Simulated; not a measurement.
## SnTe: band gap against strain

SnTe (rock salt, Fm-3m, 32.304 Å³/atom at rest) under an equal strain ε in the (001) plane with the normal axis free, as in a coherent film. r2SCAN in a plane-wave DFT program (PAW, default set), 500 eV, 13×13×13 Γ-centred mesh, Fermi-Dirac smearing 0.05 eV; ions are relaxed within the symmetry of each cell. Gaps are the smallest over the k-mesh and a band path, without spin-orbit coupling; in all rows the valence edge lies at about 0.8 Å⁻¹ from Γ and the conduction edge at about 0.8 Å⁻¹ from Γ.

Here s stands for strain and Eg for gap.

| strain (%) | gap (eV) |
|---|---|
| 0.00 | 0.13 |
| 0.50 | 0.16 |
| 1.00 | 0.18 |
| 1.50 | 0.20 |
| 3.00 | ? |

The 4 complete rows are fitted with a straight line, Eg against s. Means: s 0.75000, Eg 0.168. About the means, the sum of products is 0.057500 and the sum of squares of s is 1.2500; the slope is their ratio. Least squares gives Eg = 0.133 + 0.0460·s. Residuals (row less fit): -0.003, 0.004, 0.001, -0.002; standard error 0.004 (degrees of freedom: 2). Over these rows the gap moves by 4.6 ± 0.3 eV per unit strain.

Problem. Estimate the missing Eg (s = 3.00); what did the run itself give?

Solution. Eg = 0.133 + 0.0460 × 3.0 = 0.271 eV. The calculation gives 0.24 eV, 0.031 eV below the prediction (28.2 % of the range of Eg over all five rows, this one included). The row lies outside the fitted rows, so this is an extrapolation. The fitted rows scatter only by rounding.

SnTe stands in this structure, which distorts at low temperature. Spin-orbit coupling is left out, and it matters here: the real gap of SnTe is inverted near L, so neither the size of these gaps nor their rise with tensile strain should be carried over to the real material. Rows are the converged runs of the series near zero and its far end; series whose fitted rows scatter by over a few per cent of the range, as at a crossing or softening among them, aren't shown in this form. Most that stay on the fit to the last digits aren't either.
